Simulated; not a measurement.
TiO2: response to strain

Consider TiO$_{2}$ in the anatase structure (space group I4_1/amd, No. 141).

```
TiO2
1.0
   -1.89940     1.89940     4.85040
    1.89940    -1.89940     4.85040
    1.89940     1.89940    -4.85040
Ti O
2 4
Direct
  0.50000   0.50000   0.00000
  0.25000   0.75000   0.50000
  0.29355   0.29355   0.00000
  0.04355   0.54355   0.50000
  0.45645   0.95645   0.50000
  0.70645   0.70645   0.00000
```

Cartesian axes are those of the cell as printed.

Strains are applied to the cell and any free atomic positions relax; under biaxial strain the out-of-plane vector relaxes too.

Levels (PAW): PBE (420 eV, without spin-orbit coupling); PBEsol (420 eV, no SOC).

The base cell above is that of PBE; each level relaxes its own structures.

Notes on the quantities. energy relative to the base: free energy F.

```json
[
 {"case": "biaxial strain −4.24 %, plane normal [001], relaxed out of plane", "energy relative to the base, PBE": "+34 meV/atom", "energy relative to the base, PBEsol": "(withheld)"},
 {"case": "biaxial strain −3.66 %, plane normal [001], relaxed out of plane", "energy relative to the base, PBE": "+25 meV/atom", "energy relative to the base, PBEsol": "(withheld)"},
 {"case": "biaxial strain +0.75 %, plane normal [001], relaxed out of plane", "energy relative to the base, PBE": "+1.1 meV/atom", "energy relative to the base, PBEsol": "+1.1 meV/atom"},
 {"case": "isotropic strain −5.69 %", "energy relative to the base, PBE": "+0.244 eV/atom", "energy relative to the base, PBEsol": "+0.254 eV/atom"},
 {"case": "isotropic strain +0.20 %", "energy relative to the base, PBE": "+0.2 meV/atom", "energy relative to the base, PBEsol": "+0.2 meV/atom"},
 {"case": "uniaxial strain ε_zz = +5.33 %", "energy relative to the base, PBE": "+19 meV/atom", "energy relative to the base, PBEsol": "(withheld)"},
 {"case": "tensor shear ε_xy = −3.20 %", "energy relative to the base, PBE": "+8.9 meV/atom", "energy relative to the base, PBEsol": "(withheld)"},
 {"case": "tensor shear ε_xz = +3.65 %", "energy relative to the base, PBE": "+9.4 meV/atom", "energy relative to the base, PBEsol": "+8.9 meV/atom"}
]
```

### Question
What belongs in the blanks?

### Answer

- biaxial strain −4.24 %, plane normal [001], relaxed out of plane, energy relative to the base, PBEsol: +35 meV/atom
- biaxial strain −3.66 %, plane normal [001], relaxed out of plane, energy relative to the base, PBEsol: +26 meV/atom
- uniaxial strain ε_zz = +5.33 %, energy relative to the base, PBEsol: +19 meV/atom
- tensor shear ε_xy = −3.20 %, energy relative to the base, PBEsol: +8.8 meV/atom

The two levels differ by at most about 9.5 meV/atom. They put the cases in the same order.

Stability against distortions was not tested. The final runs are not spin-polarised.
